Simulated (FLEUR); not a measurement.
A self-consistent single point of BeSe (F-43m, 2 atoms in the cell) with FLEUR.

Computed with PBE, all-electron FLAPW (FLEUR), scalar-relativistic valence.

The change in words: lattice scaled by 0.98. Reference geometry:
```
BeSe
1.0
    0.00000     2.59870     2.59870
    2.59870     0.00000     2.59870
    2.59870     2.59870     0.00000
Be Se
1 1
Direct
  0.00000   0.00000   0.00000
  0.25000   0.25000   0.25000
```

Reference input (self-consistent single point, DFT, PBE, all-electron FLAPW (FLEUR), scalar-relativistic valence): Kmax = 4.2 1/bohr; GmaxXC = 12.6 1/bohr; xcFunctional = pbe; jspins = 1; l_soc = F; mode = hist; fermiSmearingEnergy = 0.0001 Htr; mesh (inpgen div1-3) = 11 11 11; inpgen gamma flag = false; Gmax = 12.6 1/bohr; numbands = 0; maxIterBroyd = 40. This run's input differs from it in these lines:

```diff
@@ -3,5 +3,5 @@
 &input film=f /
-0.0000000000 4.9108293903 4.9108293903
-4.9108293903 0.0000000000 4.9108293903
-4.9108293903 4.9108293903 0.0000000000
+-0.0000000000 4.8126127647 4.8126127647
+4.8126127647 -0.0000000000 4.8126127647
+4.8126127647 4.8126127647 -0.0000000000
 1.0
@@ -43,5 +43,5 @@
          <bravaisMatrix>
-            <row-1>    0.0000000000000000     4.9108293903000000     4.9108293903000000</row-1>
-            <row-2>    4.9108293903000000     0.0000000000000000     4.9108293903000000</row-2>
-            <row-3>    4.9108293903000000     4.9108293903000000     0.0000000000000000</row-3>
+            <row-1>    0.0000000000000000     4.8126127646999999     4.8126127646999999</row-1>
+            <row-2>    4.8126127646999999     0.0000000000000000     4.8126127646999999</row-2>
+            <row-3>    4.8126127646999999     4.8126127646999999     0.0000000000000000</row-3>
          </bravaisMatrix>
```

The program printed (abridged):

```
 Iteration:     1   Distance:       7.71768526 me/bohr^3
 Iteration:     2   Distance:       7.28085364 me/bohr^3
 Iteration:     3   Distance:       0.85135785 me/bohr^3
 Iteration:     4   Distance:       0.65024883 me/bohr^3
 Iteration:     5   Distance:       0.14247793 me/bohr^3
   [... 5 lines left out ...]
 Iteration:    11   Distance:       0.00016999 me/bohr^3
 Iteration:    12   Distance:       0.00008725 me/bohr^3
 Iteration:    13   Distance:       0.00001134 me/bohr^3
 Iteration:    14   Distance:       0.00000124 me/bohr^3
 Run finished successfully
 Stop message:
   Structural relaxation: Done

[file out, last iteration]
             iter=     15
[...]
          total density-effective poten   -3.9155928836E+03
          total charge density-energy d   -9.0989198534E+01
 Updated energy parameters for spin:           1
[...]
 fermi energy and band-weighting factors:

[...]
FERMIE:
          first approx. to ef    (T=0)  :   0.193017 htr   (energy of the highest occ. eigenvalue)
          number of occ. states  (T=0)  :        819
          first approx. to seigv (T=0)  : -15.274681 htr
          sum of weights of occ. states :   9.000000
          sum of semicore charge        :   0.000000 e
FERHIS:  Fermi-Energy by histogram:
          bandgap                     :   0.102325 htr
   [... lines left out ...]
          charge neutrality (T=0)     :   0.000000    (zero if the highest occ. eigenvalue is "entirely" occupied)
 Direct bandgap for spin            1 :   0.17397532773266716       Htr
 ---->    free energy=                     -2445.0607404022 htr
   [... lines left out ...]
      extrapolation for T->0
 ---->    total electron energy=           -2445.0607404022 htr
 ***** TOTAL FORCES ON ATOMS *****
 TOTAL FORCE FOR ATOM TYPE=  1  X=  0.000   Y=  0.000   Z=  0.000
                       FX_TOT= 0.000000 FY_TOT= 0.000000 FZ_TOT= 0.000000
 TOTAL FORCE FOR ATOM TYPE=  2  X=  2.406   Y=  2.406   Z=  2.406
                       FX_TOT= 0.000000 FY_TOT= 0.000000 FZ_TOT= 0.000000
 Structural relaxation: Done
```

The run converged in 14 iterations. FLEUR gives forces in its relaxation mode, with a further iteration, so its stop message speaks of a relaxation. Against the reference run the free energy goes up by 17.2 meV/atom and the gap on the mesh goes from 2.899 to 2.784 eV.

The starting cell comes from a database of computed structures (which also holds hypothetical and non-ambient phases and stackings), without a prior relaxation at this level. Its lattice was rescaled by a random factor within 2.5 % of one. For this run, on top of that: lattice scaled by 0.98. Values depend on the basis (sphere radii, cutoffs, local orbitals), which need not be converged.

Cost on one core of a shared machine: roughly 60 s.
